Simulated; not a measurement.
**Ti, response to strain**

Take Ti in the hcp (Mg type) structure (space group P6_3/mmc, No. 194; relaxed with 0.1 eV smearing) as the base.

```
CELL_PARAMETERS angstrom
      2.93639     0.00000     0.00000
     -1.46820     2.54299     0.00000
      0.00000     0.00000     4.64022
ATOMIC_POSITIONS crystal
  Ti 0.66667 0.33333 0.75000
  Ti 0.33333 0.66667 0.25000
```

Cartesian axes are those of the cell as printed.

Strains are applied to the cell and any free atomic positions relax; under biaxial strain the out-of-plane vector relaxes too.

The values are results of r2SCAN (PAW, spin-orbit coupling left out), not measurements.

```json
[
 {"variant": "base", "shortest interatomic distance": "2.874 Å", "out-of-plane strain": "–"},
 {"variant": "biaxial strain +0.50 %, plane normal [001], relaxed out of plane", "shortest interatomic distance": "2.871 Å", "out-of-plane strain": "-0.38 %"},
 {"variant": "biaxial strain +1.00 %, plane normal [001], relaxed out of plane", "shortest interatomic distance": "2.869 Å", "out-of-plane strain": "[?]"},
 {"variant": "biaxial strain +1.50 %, plane normal [001], relaxed out of plane", "shortest interatomic distance": "2.867 Å", "out-of-plane strain": "-1.14 %"},
 {"variant": "biaxial strain +2.00 %, plane normal [001], relaxed out of plane", "shortest interatomic distance": "2.865 Å", "out-of-plane strain": "[?]"},
 {"variant": "biaxial strain +2.50 %, plane normal [001], relaxed out of plane", "shortest interatomic distance": "2.863 Å", "out-of-plane strain": "-1.91 %"},
 {"variant": "biaxial strain +3.00 %, plane normal [001], relaxed out of plane", "shortest interatomic distance": "2.862 Å", "out-of-plane strain": "-2.29 %"}
]
```

Task: What belongs in the blanks?

Result: 
- biaxial strain +1.00 %, plane normal [001], relaxed out of plane, out-of-plane strain: -0.76 %
- biaxial strain +2.00 %, plane normal [001], relaxed out of plane, out-of-plane strain: -1.52 %

No phonon test of stability was made. The final runs are not spin-polarised.
